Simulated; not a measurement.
Output of an unnamed-code run (abridged):

```
WARN dft: RAYON_NUM_THREADS=1 ignored (pool sized by the plan → 1); use --threads N
basis.fft_grid_basis auto: the FFT boxes are laid along the combinations [[1, 0, 1], [0, 1, 1], [0, 0, 1]] of the cell's own vectors, 3.999, 3.999 and 5.828 Å …
Pseudopotentials: kind: paw
Pseudopotential: Y, paw, valence charge 11
Pseudopotential: Cu, paw, valence charge 19
Pseudopotential: Ge, paw, valence charge 14
Crystal: 5 atoms, lattice volume = 81.500 Å³
Basis set: ecut = 420 eV, 1605 PW (Γ), FFT grids on a1+a3, a2+a3, a3, exchange–correlation on 54×54×80 points (8 copies of the dense FFT grid, shifted against one another)
Bands: 47, of which v1, the nominal top of the filled ones, is band 39 counted from 1 (38 counted from 0)
Symmetry: 16 space group operations
Space group: I4/mmm (ITA 139), of the structure as read, at distance tolerance 4.3e-5 Å
k-points: 40 of 343
PAW frozen core: Y, regenerated for the run's functional, and the local potential with it
PAW frozen core: Cu, regenerated for the run's functional, and the local potential with it
PAW frozen core: Ge, regenerated for the run's functional, and the local potential with it
Initial density: superposition of atomic densities (chi_scale 0.1, normalization cell, long waves kept (reshape's long-wave potential 0.00 eV rms))
Initial wavefunctions: pseudopotential atomic-orbital guess
Eigensolver: davidson
Functional: x = pbesol(κ = 0.804, μ = 0.12345679012345678), c = pbesol(β = 0.046)
SCF iter   1: F=—  HF=-25490.934424 eV  |F-HF|=—  |Δ(HF+E_count)|=         —  Δρ=4.03e-1  dr2=1.16e2  ethr=3.10e-3  ⟨swp⟩=5.8  Hψ=6049  notcnv=0
all-band conjugate gradients solve this SCF's bands
preconditioner: auto → Kerker (q_TF=auto, 2.703 Å⁻¹)
SCF iter   2: F=—  HF=-25485.549999 eV  |F-HF|=—  |Δ(HF+E_count)|=    5.38e0  Δρ=1.84e-1  dr2=2.99e1  ethr=3.10e-3  ⟨swp⟩=2.0  Hψ=4000  notcnv=0
SCF iter   3: F=—  HF=-25483.425063 eV  |F-HF|=—  |Δ(HF+E_count)|=    2.12e0  Δρ=8.35e-2  dr2=7.51e0  ethr=3.10e-3  ⟨swp⟩=2.0  Hψ=2544  notcnv=0  defer=6
SCF iter   4: F=—  HF=-25482.778723 eV  |F-HF|=—  |Δ(HF+E_count)|=   6.46e-1  Δρ=3.50e-2  dr2=1.65e0  ethr=3.10e-3  ⟨swp⟩=2.0  Hψ=2557  notcnv=0  defer=14
SCF iter   5: F=—  HF=-25482.544014 eV  |F-HF|=—  |Δ(HF+E_count)|=   2.35e-1  Δρ=7.21e-3  dr2=5.94e-2  ethr=2.14e-3  ⟨swp⟩=2.2  Hψ=2563  notcnv=0  defer=36
SCF iter   6: F=—  HF=-25482.510745 eV  |F-HF|=—  |Δ(HF+E_count)|=   3.33e-2  Δρ=3.43e-3  dr2=9.49e-3  ethr=7.71e-5  ⟨swp⟩=2.0  Hψ=3477  notcnv=0  defer=39
SCF iter   7: F=—  HF=-25482.514426 eV  |F-HF|=—  |Δ(HF+E_count)|=   3.68e-3  Δρ=9.49e-4  dr2=8.15e-4  ethr=1.23e-5  ⟨swp⟩=2.0  Hψ=3021  notcnv=0  defer=39
SCF iter   8: F=—  HF=-25482.514479 eV  |F-HF|=—  |Δ(HF+E_count)|=   5.32e-5  Δρ=6.12e-4  dr2=2.52e-4  ethr=1.06e-6  ⟨swp⟩=2.0  Hψ=3019  notcnv=0  defer=39
SCF iter   9: F=—  HF=-25482.514484 eV  |F-HF|=—  |Δ(HF+E_count)|=   5.55e-6  Δρ=2.19e-4  dr2=4.26e-5  ethr=3.28e-7  ⟨swp⟩=1.1  Hψ=1845  notcnv=0  defer=39
SCF iter  10: F=—  HF=-25482.514494 eV  |F-HF|=—  |Δ(HF+E_count)|=   9.98e-6  Δρ=3.19e-5  dr2=6.81e-7  ethr=5.54e-8  ⟨swp⟩=2.0  Hψ=2389  notcnv=0  defer=39
SCF iter  11: F=—  HF=-25482.514494 eV  |F-HF|=—  |Δ(HF+E_count)|=   1.52e-7  Δρ=6.34e-6  dr2=3.33e-8  ethr=1.30e-10  ⟨swp⟩=8.8  Hψ=7423  notcnv=0
SCF iter  12: F=-25482.514494 eV  HF=-25482.514494 eV  |F-HF|=1.72e-9  |Δ(HF+E_count)|=   3.67e-8  Δρ=2.03e-6  dr2=4.30e-9  ethr=4.33e-11  ⟨swp⟩=3.8  Hψ=5223  notcnv=0
SCF 1 converged in 12 iterations: F = -25482.514494 eV  dr2 = 4.30e-9
SCF converged after 12 iterations
Free energy (F): -25482.514494 eV
Harris-Foulkes:  -25482.514494 eV  (|F-HF|=1.72e-9)
Internal energy: -25482.480098 eV  (E = F + TS)
E sigma→0 (E₀):  -25482.497296 eV
Entropy (-TS):   -0.034396 eV (-6.879 meV/atom)
Fermi energy:    13.964584 eV
--- Per-component energies (eV) ---
  E_band       = -1069.678956
  E_kinetic    = 1030.968122
  E_local      = -15623.541687  (includes V_loc(G=0)·N_el)
  E_nonlocal   = 2246.499458
  E_hartree    = 6946.822350
  E_xc         = -461.021011
  E_vxc        = -518.998576  (∫ρ·V_xc dr)
  E_paw        = -10263.867574  (= ΣΔE_a)
  E_vpaw       = -2098.252020  (= ΣTr[D̂ρ^β])
  E_aug_tail   = 0.001918  (compensation charges beyond the density's cutoff)
  E_ewald      = -9360.738728
  E_core_change = 2.397054  (= ΣΔE_core)
  E_smearing   = -0.034396  (= −TS)
  E_closure    = -0.000000  (closes the sum)
  Σ components = -25482.514494   (vs F -25482.514494, Δ=0.00e0)
--- Forces (eV/Å), atoms counted from 1 ---
  atom   1  Y     -0.00000000     0.00000000     0.00000000
  atom   2  Cu     0.00000000     0.00000000     0.00000000
  atom   3  Cu    -0.00000000     0.00000000     0.00000000
  atom   4  Ge     0.00000000    -0.00000000     0.10297907
  atom   5  Ge     0.00000000    -0.00000000    -0.10297907
  max |Σ_I F_I| component: 2.43e-17 eV/Å
--- Stress (GPa, compression-positive) ---
        0.030567       0.000000      -0.000000
        0.000000       0.030567       0.000000
       -0.000000      -0.000000       0.208779
  P = ⅓ Tr σ = 0.0900 GPa (0.900 kbar)
  The stress holds the Pulay correction. Without it, at fixed plane waves, as pw.x and ABINIT print it: P = 0.0318 GPa
--- Band table (eV; the first three rows and the last of 40) ---
  k-point 0: bands = ["-99.0254", "-99.0232", "-56.5662", "-56.5634", "-56.5455", "-56.5455", "-56.5300", "-56.5300", "-28.6086", "-10.6342", "-10.5486", "-10.5486", "-10.4621", "-10.4519", "-10.4512", "-10.4481", "-10.4481", "-10.4337", "-10.3939", [...]
  k-point 1: bands = ["-99.0252", "-99.0234", "-56.5660", "-56.5637", "-56.5458", "-56.5423", "-56.5332", "-56.5298", "-28.6063", "-10.6340", "-10.5497", "-10.5470", "-10.4607", "-10.4564", "-10.4500", "-10.4481", "-10.4474", "-10.4351", "-10.3909", [...]
  k-point 2: bands = ["-99.0247", "-99.0239", "-56.5654", "-56.5643", "-56.5464", "-56.5404", "-56.5352", "-56.5292", "-28.6011", "-10.6334", "-10.5523", "-10.5500", "-10.4592", "-10.4570", "-10.4506", "-10.4454", "-10.4446", "-10.4410", "-10.3853", [...]
  k-point 39: bands = ["-99.0253", "-99.0233", "-56.5661", "-56.5636", "-56.5448", "-56.5447", "-56.5308", "-56.5308", "-28.6073", "-10.6362", "-10.5528", "-10.5524", "-10.4645", "-10.4508", "-10.4473", "-10.4433", "-10.4431", "-10.4379", [...]
```

The structure:

```xyz
5
Lattice="-1.9994 1.9994 5.0966 1.9994 -1.9994 5.0966 1.9994 1.9994 -5.0966" Properties=species:S:1:pos:R:3 pbc="T T T"
Y      0.0000     0.0000     0.0000
Cu     0.0000     1.9994     2.5483
Cu     1.9994     0.0000     2.5483
Ge     0.0000     0.0000     6.3131
Ge     0.0000     0.0000     3.8802
```

Q: Reconstruct the input of this run.

A: Other spellings and defaults could give the same log, and not every line can be read from it. The input that was run (DFT, PBEsol, plane waves, PAW files made with PBE):

Unnamed-code input:
```yaml
crystal:
  lattice:
    - [-1.999439, 1.999439, 5.096631]
    - [1.999439, -1.999439, 5.096631]
    - [1.999439, 1.999439, -5.096631]
  atoms:
    - { symbol: Y, position_ang: [0.000000, 0.000000, 0.000000] }
    - { symbol: Cu, position_ang: [-0.000000, 1.999439, 2.548316] }
    - { symbol: Cu, position_ang: [1.999439, 0.000000, 2.548316] }
    - { symbol: Ge, position_ang: [-0.000000, 0.000000, 6.313095] }
    - { symbol: Ge, position_ang: [0.000000, -0.000000, 3.880167] }
basis:
  ecutwfc: 420.0 eV
kpoints:
  mp_grid:
    grid: [7, 7, 7]
hamiltonian:
  xc: pbesol
  pseudopotentials:
    paw: { folder: ./paw }
    kind: paw
scf:
  occupations:
    method: fermi_dirac
    width: 0.1 eV
output:
  forces: true
  eigenvalues: true
  stress: true
```

The starting cell comes from a database of computed structures (which also holds hypothetical and non-ambient phases and stackings), without a prior relaxation at this level. Its lattice was rescaled by a random factor within 2.5 % of one. Spin polarisation is off. The unnamed code's pressure includes its estimate of the finite-basis (Pulay) stress.

The unnamed code is an electronic-structure program.
